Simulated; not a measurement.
Starting structure for the (110) surface of germanium, C on one of 2 atoms of the third shell, Cl on every dangling bond (bottom of the slab: built like the top, H on every dangling bond, free).

```yaml
crystal:
  lattice:
    - [4.07294, 0.00000, 0.00000]
    - [0.00000, 5.76000, 0.00000]
    - [0.00000, 0.00000, 32.00000]
  atoms:
    - { symbol: Ge, position: [0.00000, 0.00000, 0.29734] }
    - { symbol: Ge, position: [0.50000, 0.75000, 0.29734] }
    - { symbol: Ge, position: [0.50000, 0.50000, 0.36098] }
    - { symbol: Ge, position: [0.00000, 0.25000, 0.36098] }
    - { symbol: Ge, position: [0.00000, 0.00000, 0.42462] }
    - { symbol: Ge, position: [0.50000, 0.75000, 0.42462] }
    - { symbol: Ge, position: [0.50000, 0.50000, 0.48826] }
    - { symbol: Ge, position: [0.00000, 0.25000, 0.48826] }
    - { symbol: C, position: [0.00000, 0.00000, 0.55190] }
    - { symbol: Ge, position: [0.50000, 0.75000, 0.55190] }
    - { symbol: Ge, position: [0.50000, 0.50000, 0.61554] }
    - { symbol: Ge, position: [0.00000, 0.25000, 0.61554] }
    - { symbol: Ge, position: [0.00000, 0.00000, 0.67918] }
    - { symbol: Ge, position: [0.50000, 0.75000, 0.67918] }
    - { symbol: H, position: [0.00000, 0.15737, 0.25728] }
    - { symbol: H, position: [0.50000, 0.59263, 0.25728] }
    - { symbol: Cl, position: [0.00000, 0.15479, 0.74272] }
    - { symbol: Cl, position: [0.50000, 0.59521, 0.74272] }
```

These are PBE (plane waves to 420 eV, PAW) values and carry that method's errors.

Slab: 18 atoms, 15.5 Å thick at the start with caps and adatoms; k 7x5x1, smearing 0.025 eV, dipole-corrected; 2 atoms held, the rest relaxed; symmetry of the start imposed; no spin (every dangling bond is capped), no spin-orbit, no U. Held atoms (counted from 1): 7, 8.

**Question.** Which atoms move most when this structure relaxes, how far, and what energy is gained?

**Answer.** the energy falls by 1.80 eV; C keeps its four Ge neighbours, which draw closer to it; the two Cl atoms end 0.8 Å apart in height. In PBE it lies 0.31 eV a 1x1 cell over the lowest computed structure of the same composition (C on one of 2 atoms under the surface, Cl on every dangling bond). Moves over a fifth of the largest (Å, atoms counted from 1):

| atom | Δx | Δy | Δz |
|---|---|---|---|
| Cl17 | 0.00 | 0.50 | -1.20 |
| Ge12 | 0.00 | -0.01 | -0.84 |
| Ge13 | 0.00 | 0.01 | -0.84 |
| Cl18 | 0.00 | 0.55 | -0.43 |
| Ge10 | 0.00 | 0.48 | -0.31 |
| Ge11 | 0.00 | 0.06 | -0.56 |
| Ge14 | 0.00 | 0.06 | -0.54 |
| C9 | 0.00 | 0.20 | -0.41 |

Path of the relaxation:

| step | E − E_final (eV) | largest force component (eV/Å) |
|---|---|---|
| 1 | 1.798 | 2.308 |
| 2 | 1.147 | 1.176 |
| 4 | 0.419 | 0.343 |
| 5 | 0.228 | 0.306 |
| 7 | 0.054 | 0.174 |
| 8 | 0.017 | 0.085 |
| 10 | 0.001 | 0.054 |
| 12 | 0.000 | 0.008 |
